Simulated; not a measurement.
# The (111)A surface of zinc-blende InP, In-terminated, 2x2 with 2 H on 4 top atoms (bottom of the slab: 3 H on 4 bottom sites)

Level of theory: r2SCAN, at the PBE geometry and the start's symmetry (plane waves to 500 eV, PAW).

Set-up: 37 atoms, 14.4 Å thick at the start with caps and adatoms; mesh 3x3x1; 0.025 eV smearing; dipole correction on; single point; no symmetry held, on the structure that PBE left; spin-polarised, ending with about 1.0 μB a cell; orders that need a larger cell were not tried, no spin-orbit, no U. The program's check for a lower electronic state was not made. It is one candidate, not shown to be the stable structure of the face.

- gap of the slab on its k-mesh = 0.30 eV
- highest filled level below the top vacuum level = 4.77 eV
- magnetic moment of the cell = 1.00 μB
- cost = very roughly 20 core-minutes
